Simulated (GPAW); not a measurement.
Band structure of CoAl (P1, 2 atoms in the cell).

```
CELL_PARAMETERS angstrom
      2.86000     0.00000     0.00000
      0.00000     2.86000     0.00000
      0.00000     0.00000     2.86000
ATOMIC_POSITIONS crystal
  Al 0.49913 0.50152 0.49022
  Co 0.00087 0.99848 0.00978
```

Level of theory: PBE, GPAW PAW datasets PBE (gpaw-data 1.0.1) (plane waves; GPAW).

Settings: mode = pw; ecut = 800 eV; xc = PBE; kpts = 8 8 8; mesh shift (steps) = 0 0 0; occupations.name = methfessel-paxton; occupations.width = 0.136 eV; occupations.order = 0; nbands = -6; convergence.density = 1e-05 e/electron; convergence.energy = 1e-05 eV/electron; symmetry.symmorphic = false; symmetry.tolerance = 0.0005; maxiter = 150.

The starting cell has typed, rounded lattice constants, without a prior relaxation at this level. Its atoms were displaced at random from the sites of space group no. 221. Spin polarisation is off.

Levels in eV from the Fermi level, bands 3 to 10:
| point | 3 | 4 | 5 | 6 | 7 | 8 | 9 | 10 |
|---|---|---|---|---|---|---|---|---|
| Γ | -2.92 | -0.81 | -0.81 | -0.81 | 5.90 | 5.90 | 5.90 | 8.71 |
| X | -2.34 | -1.68 | -1.68 | -0.69 | 0.18 | 8.39 | 10.53 | 10.54 |
| M | -2.71 | -2.71 | -1.46 | -1.46 | -0.22 | 2.38 | 3.43 | 12.66 |
| R | -3.90 | -0.18 | -0.18 | 2.32 | 2.32 | 2.34 | 3.99 | 5.31 |

Bands cross the Fermi level along this path, so the cell is metallic at this level.
